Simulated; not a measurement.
Start from MgS in the rock salt structure (space group Fm-3m, No. 225; a = 5.182 Å).

Perturbation: O replaces 50.0 % of the S, ordered in a cell of 8 atoms (starting symmetry Pmmn) and fully relaxed.

The other end (x = 1) is MgO in the rock salt structure (space group Fm-3m, No. 225): 9.36 Å³/atom, gap 4.62 eV (both with PBEsol, which underestimates the gap).

Levels (PAW): PBEsol (420 eV, spin-orbit coupling left out); r2SCAN (500 eV, no SOC); HSE06 (420 eV, no spin-orbit coupling).

One geometry, relaxed with PBEsol, under each level:

```tsv
level	band gap	pressure
PBEsol	1.64 eV	0.00 GPa
r2SCAN	2.47 eV	0.37 GPa
HSE06	___	–
```

Q: Give the withheld HSE06 results.

A: 
- HSE06, band gap: 2.86 eV

Single points use the geometry relaxed with PBEsol. Their cutoffs differ, which shifts pressures a little. HSE06 gaps are upper bounds (no full band path). These are small ordered cells, not random alloys; other orderings at the same x differ. No phonon test of stability was made.
